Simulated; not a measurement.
Consider ZrB2 (space group P6/mmm, No. 191; a = 3.171 Å, c = 3.542 Å; relaxed with 0.1 eV smearing). Axes: x lies along a and z along c of the hexagonal cell.

Computed with an electronic-structure code, PBE, PAW, cutoff 420 eV, no spin-orbit coupling.

Strains are applied to the cell and any free atomic positions relax.

One change was made to it. Results:

| quantity | base | after |
|---|---|---|
| pressure (mean of the normal stresses, compression positive) | 0.0 GPa | 0.2 GPa |
| energy relative to the base (free energy F) | 0 meV/atom | +6.6 meV/atom |

Question: Name the change that was made.
A) tensor shear ε_xz = +0.86 %
B) tensor shear ε_xz = +0.29 %
C) tensor shear ε_xz = +1.43 %
D) tensor shear ε_xz = +2.00 %

Answer: C, tensor shear ε_xz = +1.43 %. For comparison, the energy relative to the base in the other runs: tensor shear ε_xz = +0.86 % gives +2.4 meV/atom; tensor shear ε_xz = +2.00 % gives +13 meV/atom; tensor shear ε_xz = +0.29 % gives +0.3 meV/atom.

Stability against distortions was not tested. The final runs are not spin-polarised.
